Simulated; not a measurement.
## MgTe (zinc blende type) under epitaxial strain on (001)

In-plane vectors held, the normal and the atoms relaxed at PBE; strains carry about 0.1 % of mesh error. Materials are held in the type named, stable or not.

Levels used, each named beside its values: PBE (plane waves to 420 eV, PAW); PBE with spin-orbit coupling (plane waves to 420 eV, PAW); HSE06 (plane waves to 420 eV, PAW); HSE06 with spin-orbit coupling (plane waves to 420 eV, PAW). Geometries and values that name no level are of the first. Values not marked SOC have no spin–orbit coupling. HSE06 ran on meshes of its own (5×5×3, 4×4×3); its edges and gaps are taken over the mesh and over extra points off it, mostly where PBE has its edges.

```json
[
 {"in-plane lattice of": "CdSe", "strain a1 (%)": "-4.81", "strain a2 (%)": "-4.81", "strain along the normal (%)": "+5.87", "PBE gap (eV)": "2.31", "HSE06 gap (eV)": "3.16", "HSE06+SOC gap (eV)": "–"},
 {"in-plane lattice of": "GaSb", "strain a1 (%)": "-4.42", "strain a2 (%)": "-4.42", "strain along the normal (%)": "+5.42", "PBE gap (eV)": "2.32", "HSE06 gap (eV)": "3.17", "HSE06+SOC gap (eV)": "–"},
 {"in-plane lattice of": "MgTe -2 %", "strain a1 (%)": "-2.00", "strain a2 (%)": "-2.00", "strain along the normal (%)": "+2.50", "PBE gap (eV)": "2.34", "HSE06 gap (eV)": "3.19", "HSE06+SOC gap (eV)": "2.90"},
 {"in-plane lattice of": "CdTe -3 %", "strain a1 (%)": "-1.39", "strain a2 (%)": "-1.39", "strain along the normal (%)": "+1.71", "PBE gap (eV)": "2.34", "HSE06 gap (eV)": "3.19", "HSE06+SOC gap (eV)": "2.90"},
 {"in-plane lattice of": "MgTe -1 %", "strain a1 (%)": "-1.00", "strain a2 (%)": "-1.00", "strain along the normal (%)": "+1.22", "PBE gap (eV)": "2.34", "HSE06 gap (eV)": "3.18", "HSE06+SOC gap (eV)": "2.90"},
 {"in-plane lattice of": "CdTe", "strain a1 (%)": "+1.66", "strain a2 (%)": "+1.66", "strain along the normal (%)": "-2.27", "PBE gap (eV)": "2.21", "HSE06 gap (eV)": "3.05", "HSE06+SOC gap (eV)": "2.79"},
 {"in-plane lattice of": "InSb", "strain a1 (%)": "+2.02", "strain a2 (%)": "+2.02", "strain along the normal (%)": "-2.78", "PBE gap (eV)": "2.18", "HSE06 gap (eV)": "3.02", "HSE06+SOC gap (eV)": "2.77"},
 {"in-plane lattice of": "HgTe", "strain a1 (%)": "+2.21", "strain a2 (%)": "+2.21", "strain along the normal (%)": "-3.03", "PBE gap (eV)": "2.17", "HSE06 gap (eV)": "3.00", "HSE06+SOC gap (eV)": "–"},
 {"in-plane lattice of": "CdTe +1 %", "strain a1 (%)": "+2.68", "strain a2 (%)": "+2.68", "strain along the normal (%)": "-3.70", "PBE gap (eV)": "2.14", "HSE06 gap (eV)": "2.97", "HSE06+SOC gap (eV)": "2.73"},
 {"in-plane lattice of": "MgTe +3 %", "strain a1 (%)": "+3.00", "strain a2 (%)": "+3.00", "strain along the normal (%)": "-4.17", "PBE gap (eV)": "2.12", "HSE06 gap (eV)": "2.95", "HSE06+SOC gap (eV)": "2.71"},
 {"in-plane lattice of": "CdTe +2 %", "strain a1 (%)": "+3.70", "strain a2 (%)": "+3.70", "strain along the normal (%)": "-5.19", "PBE gap (eV)": "2.07", "HSE06 gap (eV)": "2.90", "HSE06+SOC gap (eV)": "2.67"}
]
```
